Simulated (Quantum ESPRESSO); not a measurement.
A self-consistent single point of AgGaS₂ (I-42d, 8 atoms in the cell) with Quantum ESPRESSO.

Computed with LDA (PW92), PseudoDojo standard norm-conserving (LDA) pseudopotentials (plane waves; Quantum ESPRESSO).

```
AgGaS2
1.0
   -2.94365     2.94365     5.26382
    2.94365    -2.94365     5.26382
    2.94365     2.94365    -5.26382
Ga Ag S
2 2 4
Cartesian
  0.00000   0.00000   5.26382
  2.94365   0.00000   2.63191
  0.00000   0.00000   0.00000
  0.00000   2.94365   2.63191
  1.23633   1.47182   6.57977
  1.47182  -1.23633   3.94786
  1.70732   1.47182   1.31595
  1.47182   4.17998  -1.31595
```

Reference input (self-consistent single point, DFT, PBE, plane waves, PseudoDojo standard norm-conserving (PBE) pseudopotentials): ecutwfc = 85 Ry; occupations = smearing; smearing = fd; degauss = 0.00147 Ry; potentials = {Ga: Ga.upf, Ag: Ag.upf, S: S.upf}; K_POINTS = automatic 4 4 4 0 0 0; conv_thr = 1e-09 Ry; mixing_beta = 0.4. This run's input differs from it in these lines:

```diff
@@ -13,3 +13,3 @@
     ntyp = 3
-    ecutwfc = 85
+    ecutwfc = 90
     occupations = 'smearing'
```

Its files differ too (potentials: PseudoDojo standard norm-conserving (LDA)).

Output (repeated stretches shortened):

```
     Self-consistent Calculation

     iteration #  1     ecut=    90.00 Ry     beta= 0.40

     Threshold (ethr) on eigenvalues was too large:
     Diagonalizing with lowered threshold

     total energy              =   -1014.06615802 Ry
     estimated scf accuracy    <       0.31424772 Ry

     iteration #  2     ecut=    90.00 Ry     beta= 0.40

     total energy              =   -1014.12740607 Ry
     estimated scf accuracy    <       0.02974897 Ry

     iteration #  3     ecut=    90.00 Ry     beta= 0.40

     total energy              =   -1014.12922803 Ry
     estimated scf accuracy    <       0.00701231 Ry

   [... 5 blocks of this kind left out ...]

     iteration #  9     ecut=    90.00 Ry     beta= 0.40

     total energy              =   -1014.12920363 Ry
     estimated scf accuracy    <          4.4E-09 Ry

     iteration # 10     ecut=    90.00 Ry     beta= 0.40
     End of self-consistent calculation

     the Fermi energy is     6.7290 ev

!    total energy              =   -1014.12920363 Ry
     estimated scf accuracy    <          7.6E-10 Ry
     smearing contrib. (-TS)   =      -0.00000000 Ry
     internal energy E=F+TS    =   -1014.12920363 Ry

     convergence has been achieved in  10 iterations

     Forces acting on atoms (cartesian axes, Ry/au):

     atom    1 type  1   force =    -0.00000000   -0.00000000    0.00000000
     atom    2 type  1   force =     0.00000000    0.00000000    0.00000000
     atom    3 type  2   force =    -0.00000000   -0.00000000    0.00000000
     atom    4 type  2   force =     0.00000000    0.00000000    0.00000000
     atom    5 type  3   force =     0.00748711    0.00000000    0.00000000
   [... lines left out ...]

     Total force =     0.014974     Total SCF correction =     0.000008

          total   stress  (Ry/bohr**3)                   (kbar)     P=      -70.42
  -0.00051333   0.00000000   0.00000000          -75.51        0.00        0.00
  -0.00000000  -0.00051333   0.00000000           -0.00      -75.51        0.00
   0.00000000   0.00000000  -0.00040937            0.00        0.00      -60.22

   JOB DONE.
```

The run converged in 10 iterations. Against the reference run the pressure goes from -1.60 to -7.04 GPa, the largest force goes from 0.080 to 0.193 eV/Å and the gap on the mesh goes from 0.884 to 0.660 eV.

The starting cell has typed, rounded lattice constants, without a prior relaxation at this level. Its lattice was rescaled by a random factor within 2.5 % of one. With a pressure of about -7 GPa the cell is away from its equilibrium volume at this level.

Cost on one core of a shared machine: roughly 4 min.
